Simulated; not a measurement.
The structure below was relaxed with the program, PBE-D3(BJ), PAW, cutoff 420 eV, no spin-orbit coupling, earlier PAW set.

Space group P6₃/mmc (No. 194); a = b = 3.941 Å, c = 7.329 Å, α = β = 90.00°, γ = 120.00°

```tsv
atom	site	symmetry	x	y	z
In	2c	-6m2	0.3333	0.6667	0.2500
Se	2a	-3m.	0.0000	0.0000	0.0000
```

Problem. Write out a cell with all atoms.

Solution. 
```xyz
4
Lattice="3.9407 0.0000 0.0000 -1.9703 3.4127 0.0000 0.0000 0.0000 7.3289" Properties=species:S:1:pos:R:3 pbc="T T T"
In     0.0000     2.2751     1.8322
Se     0.0000     0.0000     3.6644
In     1.9703     1.1376     5.4967
Se     0.0000     0.0000     0.0000
```
This is the conventional cell.

Stability against distortions was not tested. All final runs are without spin polarisation. The cell was made from InSe (space group R3m, No. 160; layered, stacked along the Cartesian z axis) by this change: its Se–In–In–Se layers are cut into In–Se halves, two such halves are stacked a cell, the second turned by 180° and shifted sideways (start P6_3mc), and the cell is relaxed. The result is a hypothetical crystal, not a layered polytype of InSe: it closed up to the NiAs type, with In on the As site, six Se around each In and no In–In bonds.
